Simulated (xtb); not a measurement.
xtb 6.7.1, GFN1-xTB: Zr(NMe)(NMe2)(Me) (C[N]=[Zr]([CH3])[N](C)C), 19 atoms. The geometry is a generated start, not checked to be a minimum at this level.

| Item | Result |
|---|---|
| method | GFN1-xTB |
| --acc | 1 (default) |
| --etemp (K) | 300 (default) |
| detailed input (--input) | none: ANC optimiser, Lindh (1995) Hessian, microcycle=20, maxdispl=1.0, hlow=0.01 (default) |
| basis functions | 58 |
| valence electrons | 42 |

```xyz
19

Zr     0.9805    -0.6475     0.3033
N     -0.3169    -1.3418    -0.8996
C     -0.0489    -1.5244    -2.3029
H      0.5470    -2.4438    -2.5030
H     -0.9903    -1.6417    -2.8654
H      0.4907    -0.6587    -2.7668
N      0.5576     1.3813     0.3548
C     -0.6025     1.5330     1.2319
C      0.1966     1.8600    -0.9772
H     -0.9427     2.5804     1.2351
H     -1.4592     0.8907     0.8939
H     -0.3299     1.2610     2.2626
H     -0.6999     1.3294    -1.3696
H     -0.0349     2.9387    -0.9446
H      1.0409     1.7155    -1.6695
C      0.4966    -1.6787     2.2478
H      0.6867    -1.0235     3.1165
H      1.0185    -2.6310     2.4305
H     -0.5901    -1.8989     2.2221
```

Charge 0 and multiplicity 1 are set for this test and not shown to be the ground state.

The structure is relaxed from this start with --opt LEVEL for the levels crude, sloppy, loose, lax, normal, tight, vtight, extreme, once each. Up to the end of the extreme run atoms move by at most 1.8 Å along an axis.

Question: Choose the cheapest level whose final energy lies within 1 meV of that of extreme.

Answer: normal: 59 cycles against 94, ending 0.31 meV above.

```csv
level,cycles,energy above the extreme run (meV),gradient norm (eV/Å)
crude,13,100,0.39
sloppy,16,91,0.17
loose,20,84,0.15
lax,51,2.4,0.11
normal,59,0.31,0.025
tight,62,0.16,0.018
vtight,83,0.027,0.0015
extreme,94,—,0.00093
```
